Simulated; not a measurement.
A 16-atom cell of (Al,In)As started in the zinc blende structure, site fractions Al 0.500, In 0.500, short-range order -0.33 in the first shell of the mixed sites (0 is random, a negative value favours unlike neighbours), space group P-4m2 at the end, an ordered arrangement that its symmetry holds. The mixed sublattice has 8 sites.

The mixing enthalpy is taken against the end members in the zinc blende type, relaxed in the same cell and mesh.

Level of theory: PBE (plane waves to 420 eV, PAW). No spin–orbit coupling; PBE gaps are too small against experiment. Its k-point mesh 4×4×4, Fermi–Dirac width 0.01 eV.

```csv
cell,energy at zero smearing (eV)
AlAs,-43156.916
InAs,-83635.726
AlInAs2,-63396.072
```

### Question
Work out the mixing enthalpy per mixed site and the interaction parameter Ω of a regular solution.

### Answer
With x = 4/8 of the second end member, ΔH = [-63396.072 − 4/8 × (-43156.916) − 4/8 × (-83635.726)] / 8 = 31 meV against the separate end members. Ω = ΔH / x(1 − x) = 124 meV.
